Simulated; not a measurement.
Starting structure for a constructed model of the (110) surface of bcc W, a cell of two sites (a+b, b-a) layer of O, one a cell, on the site that continues the host's stacking (bottom of the slab: a bare face, its two planes held).

```yaml
crystal:
  lattice:
    - [1.83845, 2.59996, 0.00000]
    - [-3.67690, 2.59996, 0.00000]
    - [0.00000, 0.00000, 29.50000]
  atoms:
    - { symbol: W, position: [0.50000, 0.00000, 0.27875] }
    - { symbol: W, position: [0.00000, 0.50000, 0.27875] }
    - { symbol: W, position: [0.00000, 0.00000, 0.35507] }
    - { symbol: W, position: [0.50000, 0.50000, 0.35507] }
    - { symbol: W, position: [0.50000, 0.00000, 0.43140] }
    - { symbol: W, position: [0.00000, 0.50000, 0.43140] }
    - { symbol: W, position: [0.00000, 0.00000, 0.50773] }
    - { symbol: W, position: [0.50000, 0.50000, 0.50773] }
    - { symbol: W, position: [0.50000, 0.00000, 0.58405] }
    - { symbol: W, position: [0.00000, 0.50000, 0.58405] }
    - { symbol: W, position: [0.00000, 0.00000, 0.66038] }
    - { symbol: W, position: [0.50000, 0.50000, 0.66038] }
    - { symbol: O, position: [0.50000, 0.00000, 0.72125] }
```

Computed with PBE (plane waves to 420 eV, PAW).

Set-up: 13 atoms, 13.1 Å thick at the start with caps and adatoms (thin: gaps and levels are the slab's own); mesh 12x8x1; 0.1 eV smearing; dipole correction on; 4 atoms held, the rest relaxed; start symmetry kept, larger cells not searched; no spin, no spin-orbit, no U. Held atoms (counted from 1): 1, 2, 3, 4.

Task: Which atoms move most when this structure relaxes, how far, and what energy is gained?

Result: the energy falls by 1.71 eV. It is one candidate, not shown to be the stable structure of the face. Moves over a fifth of the largest (Å, atoms counted from 1):

```csv
atom,Δx,Δy,Δz
O13,0.00,0.00,-0.57
```

Path of the relaxation:

```csv
step,E − E_final (eV),largest force component (eV/Å)
1,1.708,4.876
2,0.564,3.251
3,0.070,0.920
4,0.026,0.494
5,0.015,0.466
6,0.001,0.086
7,0.000,0.057
8,0.000,0.016
```
